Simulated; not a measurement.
```xyz
6
Lattice="3.8221 0.0000 0.0000 -1.9110 3.3100 0.0000 0.0000 0.0000 13.0735" Properties=species:S:1:pos:R:3 pbc="T T T"
Se     0.0000     0.0000     1.8252
Sn     1.9110     1.1033     3.4261
Se     0.0000     2.2067     5.0253
Se     1.9110     1.1033     8.0483
Sn     0.0000     2.2067     9.6474
Se     0.0000     0.0000    11.2484
```

No spin polarisation.

Method: PBE-D3(BJ), no spin-orbit coupling. Γ-centred 10×10×3 mesh, Fermi–Dirac width 0.05 eV.

Predict the band gap and gap character.

The band gap comes out as 0.42 eV. The gap character (in this cell's own zone, which can be folded) is indirect, Γ–M (25 % along) → L.

Stability against distortions was not tested. The cell was made from SnSe₂ in the CdI2 type structure (space group P-3m1, No. 164; layered, stacked along the Cartesian z axis) by this change: the layers are restacked (two layers a cell, second shifted by a/√3 one way, start P-3m1; a/√3 is a third of the long diagonal of a hexagonal layer's cell, and shifts in brackets are in units of the in-plane vectors) and relaxed.
